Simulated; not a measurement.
This concerns the strain energy of Si, cell A over cell B. The value is E(A) − E(B), in meV per atom.

A: Si (Imma), 4 atoms in the cell, strained: lattice held at the given values, k-point mesh 5×8×8 on the run's own vectors.
```yaml
crystal:
  lattice:
    - [5.54950, 0.00000, 0.00000]
    - [0.00000, 3.92409, 0.00000]
    - [0.00000, 0.00000, 3.75829]
  atoms:
    - { symbol: Si, position: [0.00265, 0.00000, 0.00000] }
    - { symbol: Si, position: [0.24735, 0.50000, 0.00000] }
    - { symbol: Si, position: [0.50265, 0.50000, 0.50000] }
    - { symbol: Si, position: [0.74735, 0.00000, 0.50000] }
```

B: Si (diamond, Fd-3m), 2 atoms in the cell, k-point mesh 10×10×10 on the run's own vectors.
```yaml
crystal:
  lattice:
    - [0.00000, 2.73499, 2.73499]
    - [2.73499, 0.00000, 2.73499]
    - [2.73499, 2.73499, 0.00000]
  atoms:
    - { symbol: Si, position: [0.75000, 0.75000, 0.75000] }
    - { symbol: Si, position: [0.50000, 0.50000, 0.50000] }
```

Computed with an electronic-structure code (plane waves, PAW), the program's default PAW set, cutoff 420 eV, 500 eV for r2SCAN. The structures are at rest with PBE, within the held lattices; other levels are single points on them. HSE06 runs on coarser k-point meshes, mended by the PBE difference between the two meshes. Neutral cells; Fermi-Dirac smearing of at most 0.05 eV in the solids, energies taken to zero width. The lattices are those relaxed with PBE or held as stated, so at other levels the solids can be strained, which adds to the spread. A dispersion term (D3(BJ), or D4 for r2SCAN) was computed beside these levels and is taken off wherever the name lacks it. No zero-point or thermal terms.

Problem. What value does HSE06 give?

Solution. 11 meV/atom for A less B, so Si (diamond, Fd-3m) (B) lies lower.

Problem. What do the other levels give, and how wide is the spread?

Solution. 
```csv
Method,value (meV/atom),less HSE06
PBE,11,0
r2SCAN,12,1
```

The levels span only 1 meV/atom, too little to tell them apart.

The program is a code for electronic structure.
